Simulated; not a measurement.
Base system: NaF in the rock salt structure (space group Fm-3m, No. 225; a = 4.7012 Å). Axes: x, y, z lie along the cube axes.

Computed with an electronic-structure code, PBE, PAW, cutoff 420 eV, no SOC.

Perturbation: uniaxial strain ε_zz = +1.00 %, all other strain components held at zero; the atoms relax in the strained cell.

Predict the stress tensor and what it implies for the stiffness.

Stress of the strained cell less that of the base (GPa, compression positive):
```
  -0.22    0.00    0.00
   0.00   -0.22    0.00
   0.00    0.00   -0.84
```

Then −Δσ_ii/ε with ε = 0.0100 gives relaxed-ion elastic constants: C33 ≈ 84 GPa.

No phonon test of stability was made.
